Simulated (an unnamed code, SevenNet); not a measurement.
## Lattice parameter a of MoSi2 (P6₂22, No. 180, 9 atoms in the cell; start mp-8938; a measured phase of this formula has another space group) at several levels of theory

No measured value is used here.

```json
[
 {"level (code)": "SevenNet-l3i5", "value (Å)": "4.618"},
 {"level (code)": "LDA (unnamed code)", "value (Å)": "…"},
 {"level (code)": "PBE (unnamed code)", "value (Å)": "4.613"},
 {"level (code)": "PBE-D3(BJ) (unnamed code)", "value (Å)": "4.558"},
 {"level (code)": "PBE-D4 (unnamed code)", "value (Å)": "4.566"},
 {"level (code)": "r²SCAN (unnamed code)", "value (Å)": "4.584"},
 {"level (code)": "r²SCAN-D4 (unnamed code)", "value (Å)": "…"}
]
```

**Question.** What belongs in the gaps?

**Answer.** 
- LDA (unnamed code), value (Å): 4.550
- r²SCAN-D4 (unnamed code), value (Å): 4.569

SevenNet-l3i5, LDA, PBE, PBE-D3(BJ), PBE-D4, r²SCAN, r²SCAN-D4: the relaxation could not lower the start's symmetry, so the cell can be a saddle point above a distorted one. The unnamed code's density-functional and Hartree–Fock values are scalar-relativistic unless marked +SOC, with PAW data made under PBE.

Machine-learned potentials (SevenNet-l3i5) are trained on DFT data: a solid inside that data is no test of them.

A start named mp-… is a Materials Project structure, which need not be a measured phase.
